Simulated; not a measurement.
Start of a relaxation of (Ge)7/(GaAs)7 zinc blende (110) superlattice on InP:

```xyz
28
Lattice="4.2148 0.0000 0.0000 0.0000 5.9557 0.0000 0.0000 0.0000 27.7781" Properties=species:S:1:pos:R:3 pbc="T T T"
Ge     0.0000     0.0000     0.0000
Ge     2.1074     1.4889     0.0000
Ge     2.1074     2.9779     1.9872
Ge     0.0000     4.4668     1.9872
Ge     0.0000     0.0000     3.9743
Ge     2.1074     1.4889     3.9743
Ge     2.1074     2.9779     5.9615
Ge     0.0000     4.4668     5.9615
Ge     0.0000     0.0000     7.9486
Ge     2.1074     1.4889     7.9486
Ge     2.1074     2.9779     9.9358
Ge     0.0000     4.4668     9.9358
Ge     0.0000     0.0000    11.9229
Ge     2.1074     1.4889    11.9229
Ga     2.1074     2.9779    13.9071
As     0.0000     4.4668    13.9071
Ga     0.0000     0.0000    15.8882
As     2.1074     1.4889    15.8882
Ga     2.1074     2.9779    17.8694
As     0.0000     4.4668    17.8694
Ga     0.0000     0.0000    19.8505
As     2.1074     1.4889    19.8505
Ga     2.1074     2.9779    21.8317
As     0.0000     4.4668    21.8317
Ga     0.0000     0.0000    23.8128
As     2.1074     1.4889    23.8128
Ga     2.1074     2.9779    25.7939
As     0.0000     4.4668    25.7939
```

Level of theory: PBE (plane waves to 420 eV, PAW). Spin–orbit coupling is left out. Its k-point mesh 7×5×1, Fermi–Dirac width 0.01 eV.

Held fixed: cell quantities a, b, angles; free forces relaxed under 0.02 eV/Å.

Problem. What does it relax into, and how much energy is released?

Solution. The energy falls by 0.163 eV, and the end has space group Pmm2, which the start had and the run cannot lower.

```xyz
28
Lattice="4.2148 0.0000 0.0000 0.0000 5.9557 0.0000 0.0000 0.0000 28.0965" Properties=species:S:1:pos:R:3 pbc="T T T"
Ge     0.0000    -0.0037     0.0259
Ge     2.1074     1.4461    -0.0251
Ge     2.1074     2.9210     2.0094
Ge     0.0000     4.3747     2.0068
Ge     0.0000    -0.0421     4.0132
Ge     2.1074     1.4107     4.0244
Ge     2.1074     2.9350     6.0298
Ge     0.0000     4.3883     6.0298
Ge     0.0000    -0.0421     8.0464
Ge     2.1074     1.4107     8.0352
Ge     2.1074     2.9210    10.0502
Ge     0.0000     4.3747    10.0528
Ge     0.0000    -0.0037    12.0337
Ge     2.1074     1.4461    12.0847
Ga     2.1074     3.0160    14.0457
As     0.0000     4.4883    14.0834
Ga     0.0000     0.0913    16.0781
As     2.1074     1.5396    16.0825
Ga     2.1074     3.0545    18.0832
As     0.0000     4.5070    18.0726
Ga     0.0000     0.0761    20.0781
As     2.1074     1.5294    20.0781
Ga     2.1074     3.0545    22.0729
As     0.0000     4.5070    22.0836
Ga     0.0000     0.0913    24.0780
As     2.1074     1.5396    24.0736
Ga     2.1074     3.0160    26.1105
As     0.0000     4.4883    26.0727
```
